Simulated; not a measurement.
Base system: Mg₂Si (space group Fm-3m, No. 225; a = 6.3379 Å). Axes: x, y, z lie along the cube axes.

Method: r2SCAN, scalar-relativistic without spin-orbit coupling.

Strains are applied to the cell and any free atomic positions relax; under biaxial strain the out-of-plane vector relaxes too.

One change was made to it. Results:

The band gap changes from 0.45 eV to zero; the pressure (mean of the normal stresses, compression positive) goes from zero to 4.9 GPa; the energy rises by 41 meV/atom; the volume per atom drops by 1.462 Å³ to 19.75 Å³.

Problem. Name the change that was made.
(A) biaxial strain −3.83 %, plane normal [001], relaxed out of plane
(B) isotropic strain −0.74 %
(C) biaxial strain −4.44 %, plane normal [110], relaxed out of plane

Solution. C, biaxial strain −4.44 %, plane normal [110], relaxed out of plane. For comparison, the band gap in the other runs: biaxial strain −3.83 %, plane normal [001], relaxed out of plane gives 0.20 eV; isotropic strain −0.74 % gives 0.42 eV.

A case with no gap was solved on a k-mesh chosen for an insulator, which is coarse for it. Whether these cells are dynamically stable was not tested. All final runs are without spin polarisation. A zero or small gap of Mg2Si under biaxial strain −4.44 %, plane normal [110], relaxed out of plane and Mg2Si under biaxial strain −3.83 %, plane normal [001], relaxed out of plane can be the functional's error rather than a property of the material.
